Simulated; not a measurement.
## Evanescent states of PbI2 (P-3m1, CdI2 type, 3 atoms a cell, 41.8 Å³ an atom) along the normal of (001)

Calculation: r2SCAN (plane waves, PAW).

No gap correction and no spin-orbit coupling; mid-gap is the computed energy nearest the middle.

Energies count from the valence-band top; κ is the least over a 12×12 mesh across the current.

| E (eV) | κ (1/Å) | where |
|---|---|---|
| 0.07 | 0.100 | Γ |
| 0.20 | 0.169 | Γ |
| 0.33 | 0.214 | Γ |
| 0.46 | 0.247 | Γ |
| 0.58 | 0.264 | off Γ |
| 0.71 | 0.269 | off Γ |
| 0.84 | 0.273 | off Γ |
| 0.97 | 0.275 | off Γ |
| 1.10 | 0.277 | off Γ |
| 1.24 | 0.278 | off Γ |
| 1.36 | 0.278 | off Γ |
| 1.50 | 0.277 | off Γ |
| 1.62 | 0.275 | off Γ |
| 1.75 | 0.273 | off Γ |
| 1.89 | 0.269 | off Γ |
| 2.02 | 0.265 | off Γ |
| 2.15 | 0.260 | off Γ |
| 2.27 | 0.251 | off Γ |
| 2.40 | 0.209 | Γ |
| 2.54 | 0.115 | Γ |

Problem. How thick must the barrier be to attenuate the transmission by 10^6 when the electrodes' Fermi level lies at 0.20 eV, and what attenuation does that film give at 1.50 eV?

Solution. d = 6 ln 10 / (2 × 0.169) = 40.9 Å. At 1.50 eV it gives 6 × 0.277/0.169 = 9.8 decades.
